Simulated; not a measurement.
The reference is BN in the zinc blende structure (space group F-43m, No. 216; a = 3.625 Å). Axes: x, y, z lie along the cube axes.

Method: PBE (plane waves to 420 eV, PAW, spin-orbit coupling left out).

Strains are applied to the cell and any free atomic positions relax.

One change was made to it. Results:

```csv
quantity,base,after
"pressure (mean of the normal stresses, compression positive)",0.00 GPa,7.78 GPa
energy relative to the base (free energy F),0 meV/atom,+5.9 meV/atom
```

Q: Name the change that was made.
(A) uniaxial strain ε_zz = −3.00 %
(B) uniaxial strain ε_zz = −2.00 %
(C) uniaxial strain ε_zz = +2.00 %

A: B, uniaxial strain ε_zz = −2.00 %. For comparison, the pressure in the other runs: uniaxial strain ε_zz = +2.00 % gives -7.09 GPa; uniaxial strain ε_zz = −3.00 % gives 11.94 GPa.

Whether these cells are dynamically stable was not tested.

The program is a code for electronic structure.
